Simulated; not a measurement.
## What biaxial strain −2.00 %, plane normal [001], relaxed out of plane does to CdS

Base system: CdS in the zinc blende structure (space group F-43m, No. 216; a = 5.824 Å). Axes: x, y, z lie along the cube axes.

It is then changed as follows: biaxial strain −2.00 %, plane normal [001], relaxed out of plane (Cartesian); in-plane vectors clamped, the third vector and the atoms free.

Computed with PBEsol/PAW, scalar-relativistic without spin-orbit coupling. k-mesh 10×10×10 (Γ-centred); smearing 0.05 eV (Fermi–Dirac).

```csv
quantity,base,changed,shift
volume per atom,24.70 Å³,24.40 Å³,-0.293 Å³
space group,F-43m (No. 216),I-4m2 (No. 119),–
shortest interatomic distance,2.522 Å,2.513 Å,-0.009 Å
energy relative to the base (free energy F),0 meV/atom,+3.1 meV/atom,+3.1 meV/atom
"pressure (mean of the normal stresses, compression positive)",0.0 kbar,6.8 kbar,+6.8 kbar
band gap,1.01 eV,0.98 eV,-0.03 eV
gap character,direct at Γ,direct at Γ,–
electron mass,0.11 mₑ (at Γ),"0.12 mₑ out of plane, 0.11 mₑ in plane (at Γ)",–
"valence-band top at Γ (three highest levels, from the VBM)","0.00, 0.00, 0.00 eV","0.00, 0.00, -0.17 eV",–
out-of-plane strain,–,+2.89 %,–
ratio −ε⊥/ε∥,–,1.44,–
mean in-plane stress (compression positive),–,+1.0 GPa,–
```

Effective masses come from finite differences of ±0.01 Å⁻¹. No phonon test of stability was made. k-point labels follow each cell's own Brillouin zone.
